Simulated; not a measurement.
Results of LDA (plane waves, PAW) for cotunnite ZrO2 (model structure).

Numerical settings: plane-wave cutoff 500 eV, 10×6×6 k mesh (along the axes of the cell as run), gaussian smearing 0.02 eV, scalar-relativistic PAW data made under PBE.

Cell (relaxed at this level):

```cif
data_O8Zr4
_chemical_formula_sum 'Zr4 O8'
_space_group_name_H-M_alt 'P 1'
_space_group_IT_number 1
_cell_length_a 3.28390
_cell_length_b 5.51715
_cell_length_c 6.42367
_cell_angle_alpha 90.000
_cell_angle_beta 90.000
_cell_angle_gamma 90.000
loop_
_space_group_symop_operation_xyz
  'x, y, z'
loop_
_atom_site_label
_atom_site_type_symbol
_atom_site_fract_x
_atom_site_fract_y
_atom_site_fract_z
_atom_site_occupancy
Zr1 Zr 0.25000 0.24568 0.11304 1
Zr2 Zr 0.75000 0.25432 0.61304 1
Zr3 Zr 0.75000 0.75432 0.88696 1
Zr4 Zr 0.25000 0.74568 0.38696 1
O1 O 0.25000 0.35952 0.42654 1
O2 O 0.75000 0.14048 0.92654 1
O3 O 0.75000 0.64048 0.57346 1
O4 O 0.25000 0.85952 0.07346 1
O5 O 0.75000 0.02560 0.33783 1
O6 O 0.25000 0.47440 0.83783 1
O7 O 0.25000 0.97440 0.66217 1
O8 O 0.75000 0.52560 0.16217 1
```

Problem. Give the computed band gap.

Solution. 
band gap: 2.80 eV (on the SCF k mesh)

Note: the relaxation could raise the start's symmetry but not lower it, so the cell can be a saddle point.

Spin–orbit coupling is not included.

The computed numbers hold no vibrational or temperature effects.

A model structure was made by putting elements into a prototype or built by hand; it is no filed structure, need not be a known phase, and can be a saddle point held by its symmetry.
